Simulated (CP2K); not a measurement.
**A series of runs on Si (P6_3/mmc, 6 atoms in the cell)**

```yaml
crystal:
  lattice:
    - [5.08721, 0.00000, 0.00000]
    - [-2.54360, 4.40565, 0.00000]
    - [0.00000, 0.00000, 4.25384]
  atoms:
    - { symbol: Si, position: [0.66736, 0.83368, 0.25000] }
    - { symbol: Si, position: [0.33264, 0.16632, 0.75000] }
    - { symbol: Si, position: [0.83368, 0.66736, 0.75000] }
    - { symbol: Si, position: [0.16632, 0.33264, 0.25000] }
    - { symbol: Si, position: [0.16632, 0.83368, 0.25000] }
    - { symbol: Si, position: [0.83368, 0.16632, 0.75000] }
```

Base run A: PBE, GPW, DZVP-MOLOPT-SR-GTH basis, GTH-PBE potentials (GTH_POTENTIALS) (CP2K 2026.2), self-consistent single point.

Its settings: CUTOFF = 400 Ry; REL_CUTOFF = 60 Ry; SMEAR/METHOD = MARZARI_VANDERBILT; SIGMA = 0.2 eV; KPOINTS/SCHEME = MONKHORST-PACK 6 6 6; GAMMA_CENTERED = T; XC_FUNCTIONAL = PBE; Si/BASIS_SET = DZVP-MOLOPT-SR-GTH-q4; Si/POTENTIAL = GTH-PBE-q4; METHOD = GPW; EPS_DEFAULT = 1e-10; NGRIDS = 4; SCF_GUESS = ATOMIC; EPS_SCF = 1e-07; MAX_SCF = 100; ADDED_MOS = 5; MIXING/METHOD = BROYDEN_MIXING; MIXING/ALPHA = 0.2; MIXING/NBUFFER = 8.

The starting cell comes from a database of computed structures (which also holds hypothetical and non-ambient phases and stackings), without a prior relaxation at this level. Values carry the incompleteness of an atom-centred basis.

ΔF is the free energy per atom less that of run A. 

Run A gave: pressure (GPa) 2.89; largest force (eV/Å) 0.442; iterations 11.

Runs:
- B: MIXING/METHOD, MIXING/NBUFFER = DIRECT_P_MIXING, default
- C: MIXING/METHOD, MIXING/NBUFFER = KERKER_MIXING, 8
- D: MIXING/METHOD, MIXING/NBUFFER = PULAY_MIXING, 8
- E: MIXING/METHOD, MIXING/NBUFFER = MODIFIED_BROYDEN_MIXING, 8
- F: MIXING/METHOD, MIXING/NBUFFER = NEW_PULAY_MIXING, 8

**Question.** Which runs reach the base run's state, and which is quickest in iterations?

**Answer.** Runs B, C, D, E, F reached the same state as A (within 1 meV/atom). The fewest iterations to that state were 9 (D); the most were 45.

```
run  ΔF (meV/atom)  pressure (GPa)  largest force (eV/Å)  iterations
---  -------------  --------------  --------------------  ----------
A             0.00            2.89                 0.442          11
B             0.00            2.89                 0.442          20
C             0.00            2.89                 0.442          45
D             0.00            2.89                 0.442           9
E             0.00            2.89                 0.442          10
F             0.00            2.89                 0.442          18
```

Left out of this page: 1 run of the series stopped by limits of time or memory.
